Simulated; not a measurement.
**AgGa(Se,S)2: AgGaSSe**

A 16-atom cell of AgGa(Se,S)2 started in the chalcopyrite structure, site fractions Se 0.500, S 0.500, short-range order 0.00 among the nearest mixed sites of the first mixed sublattice (0 is random, a negative value favours unlike neighbours), space group P2 at the end.

Method: PBE (plane waves to 420 eV, PAW). Spin–orbit coupling is left out; PBE gaps are too small against experiment. Its k-point mesh 4×4×2, Fermi–Dirac width 0.01 eV.

| Property | Value |
|---|---|
| volume per atom | 23.86 Å³ |
| Ag–Se bonds (within 1.22 times the sum of covalent radii) | 2.669 Å on average, from 2.651 to 2.690 (8) |
| Ag–S bonds (within 1.22 times the sum of covalent radii) | 2.569 Å on average, from 2.538 to 2.595 (8) |
| Ga–S bonds (within 1.22 times the sum of covalent radii) | 2.333 Å on average, from 2.328 to 2.340 (8) |
| Ga–Se bonds (within 1.22 times the sum of covalent radii) | 2.445 Å on average, from 2.438 to 2.448 (8) |
| PBE gap over the mesh and listed points off it | 0.56 eV |

```
CELL_PARAMETERS angstrom
      5.91900     0.00000     0.00000
      0.00000     5.90445     0.00063
      0.00000     0.00116    10.92288
ATOMIC_POSITIONS crystal
  Ag 0.00952 0.97834 0.98964
  Ag 0.49157 0.52051 0.51083
  Ag 0.00952 0.52166 0.26036
  Ag 0.49157 0.97949 0.73917
  Ga 0.00693 0.00265 0.50571
  Ga 0.49220 0.49681 0.99435
  Ga 0.49220 0.00319 0.25565
  Ga 0.00693 0.49735 0.74429
  S  0.22047 0.25000 0.62500
  Se 0.71367 0.75000 0.12500
  Se 0.74797 0.27117 0.86746
  S  0.25268 0.79348 0.38290
  Se 0.26382 0.25000 0.12500
  S  0.80030 0.75000 0.62500
  Se 0.74797 0.22883 0.38254
  S  0.25268 0.70652 0.86710
```
